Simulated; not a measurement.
CsPbBr3: response to strain

Consider CsPbBr3 in the cubic perovskite structure (space group Pm-3m, No. 221; a = 6.003 Å). Axes: x, y, z lie along the cube axes.

Strains are applied to the cell and any free atomic positions relax; under biaxial strain the out-of-plane vector relaxes too.

Computed with PBE, no SOC.

Candidates:
(a) biaxial strain +1.20 %, plane normal [001], relaxed out of plane
(b) biaxial strain +0.60 %, plane normal [001], relaxed out of plane
(c) biaxial strain +3.00 %, plane normal [001], relaxed out of plane
(d) biaxial strain +1.80 %, plane normal [001], relaxed out of plane
(e) biaxial strain +2.40 %, plane normal [001], relaxed out of plane

### Question
Order them by out-of-plane strain, lowest first.

### Answer
(c) biaxial strain +3.00 %, plane normal [001], relaxed out of plane (-0.87 %), (e) biaxial strain +2.40 %, plane normal [001], relaxed out of plane (-0.71 %), (d) biaxial strain +1.80 %, plane normal [001], relaxed out of plane (-0.54 %), (a) biaxial strain +1.20 %, plane normal [001], relaxed out of plane (-0.36 %), (b) biaxial strain +0.60 %, plane normal [001], relaxed out of plane (-0.18 %)

Whether these cells are dynamically stable was not tested. Many cubic perovskites are stable only at high temperature; tilts and polar distortions were not tested. This is not the structure that CsPbBr3 has at room temperature and ambient pressure.
